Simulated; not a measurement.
**Ag2O, response to strain**

Start from Ag$_{2}$O (space group Pn-3m, No. 224; a = 4.7067 Å).

Strains are applied to the cell and any free atomic positions relax.

Calculations: PBEsol (plane waves to 420 eV, PAW, scalar-relativistic without spin-orbit coupling).

| isotropic strain (%) | pressure (GPa) |
|---|---|
| 0 | 0.0 |
| 0.6 | -1.5 |
| 1.2 | -2.9 |
| 1.8 | ? |
| 2.4 | -5.2 |
| 3 | -6.2 |

Question: Fit P = P₀ − Bδ + Cδ² with δ = (1 + ε)³ − 1 to the rows shown and predict the withheld row.

Answer: Least squares on the printed values gives P₀ = 0.0 GPa, B = 86.9 GPa, C = 218 GPa (largest residual 0.0 GPa); this predicts -4.1 GPa, and the run gives -4.1 GPa, in agreement.

A case with no gap was solved on a k-mesh chosen for an insulator, which is coarse for it. No phonon test of stability was made. No Hubbard U is applied, and correlation can decide whether such a compound is a metal. The final runs are not spin-polarised.

The program is a code for electronic structure.
